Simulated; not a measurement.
# What S → Ir does to MoS2

Base system: MoS2 in the 3R-MoS2 type structure (space group R3m, No. 160; a = 3.153 Å, c = 17.991 Å (hexagonal axes); layered, stacked along the Cartesian z axis).

It is then changed as follows: full substitution S → Ir; the structure is relaxed again.

Calculations: DFT with PBE-D3(BJ), PAW potentials and a 420 eV plane-wave cutoff, no SOC. k-mesh 20×20×20 (Γ-centred); smearing 0.05 eV (Fermi–Dirac), for the changed cell.

```csv
quantity,base,changed,shift
volume per atom,17.21 Å³,14.49 Å³,-2.72 Å³
lattice parameter a,3.153 Å,2.746 Å,-0.407 Å
c/a ratio,5.706,7.268,+1.562
space group,R3m (No. 160),R3m (No. 160),–
band gap,0.77 eV,zero,–
```

Cost of the whole job for the changed cell (relaxation, final SCF and bands): very roughly 15 core-minutes.

No phonon test of stability was made. As relaxed here, MoIr2 is a hypothetical phase, not in the database extracts checked. The final runs are not spin-polarised. MoIr2 changed shape or symmetry markedly on relaxing and may have left the parent's structure type.
